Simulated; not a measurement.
# Response to strain in W

Base system: W in the bcc (W type) structure (space group Im-3m, No. 229; a = 3.184 Å; relaxed with 0.1 eV smearing). Axes: x, y, z lie along the cube axes.

Strains are applied to the cell and any free atomic positions relax.

Method: DFT with PBE, PAW potentials and a 420 eV plane-wave cutoff, without spin-orbit coupling.

Candidates:
(a) tensor shear ε_xy = +2.00 %
(b) tensor shear ε_xy = +0.57 %
(c) tensor shear ε_xy = +0.86 %
(d) tensor shear ε_xy = +1.71 %

Notes on the quantities. energy relative to the base: free energy F.

Question: Order them by energy relative to the base, highest first.

Answer: (a) tensor shear ε_xy = +2.00 % (+11 meV/atom), (d) tensor shear ε_xy = +1.71 % (+8.3 meV/atom), (c) tensor shear ε_xy = +0.86 % (+2.1 meV/atom), (b) tensor shear ε_xy = +0.57 % (+0.9 meV/atom)

Whether these cells are dynamically stable was not tested. The final runs are not spin-polarised.
